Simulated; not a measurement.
# A computed series for C: response to strain

The reference is C in the diamond structure (space group Fd-3m, No. 227).

```
C
1.0
    0.00000     1.78581     1.78581
    1.78581     0.00000     1.78581
    1.78581     1.78581     0.00000
C
2
Direct
  0.50000   0.50000   0.50000
  0.75000   0.75000   0.75000
```

Cartesian axes are those of the cell as printed.

Strains are applied to the cell and any free atomic positions relax; under biaxial strain the out-of-plane vector relaxes too.

The values are results of an electronic-structure code, PBE, PAW, cutoff 420 eV, scalar-relativistic without spin-orbit coupling, earlier PAW set, not measurements.

Candidates:
(a) biaxial strain +2.46 %, plane normal [110], relaxed out of plane
(b) strain tensor (xx, yy, zz, yz, xz, xy) = (−1.25, −2.10, −1.21, −0.75, +0.12, −1.59) %
(c) biaxial strain −0.55 %, plane normal [111], relaxed out of plane
(d) isotropic strain +3.17 %

Base values:

| Quantity | Result |
|---|---|
| Band gap | 4.13 eV |

Question: Order them by band gap, highest first.

Answer: (c) biaxial strain −0.55 %, plane normal [111], relaxed out of plane (4.15 eV), (b) strain tensor (xx, yy, zz, yz, xz, xy) = (−1.25, −2.10, −1.21, −0.75, +0.12, −1.59) % (3.95 eV), (d) isotropic strain +3.17 % (3.93 eV), (a) biaxial strain +2.46 %, plane normal [110], relaxed out of plane (3.85 eV)

A biaxial case was relaxed in a doubled cell and then solved in the primitive one. Gaps are Kohn–Sham eigenvalue differences; semilocal functionals usually give less than the measured gap. No phonon test of stability was made.
